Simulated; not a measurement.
For WCl₆ (R-3, No. 148), LDA (plane waves, PAW) gives:

| Property | Result |
|---|---|
| lattice parameter a | 5.865 Å |
| c axis length | 15.985 Å |

### Question
What does r²SCAN+rVV10 (plane waves, PAW) give for the same quantities?

### Answer

- lattice constant a: 6.056 Å (goes up by 3.3 %)
- lattice parameter c: 16.628 Å (goes up by 4.0 %)

Changes are worked out from the printed values.

Unless a cell is named, each level is at its own relaxed cell (LDA 22.68, r²SCAN+rVV10 25.15 Å³/atom).

Levels without +SOC leave out spin–orbit coupling, which shifts energies and cells of such heavy elements.

The program's density-functional and Hartree–Fock values are scalar-relativistic unless marked +SOC, with PAW data made under PBE.
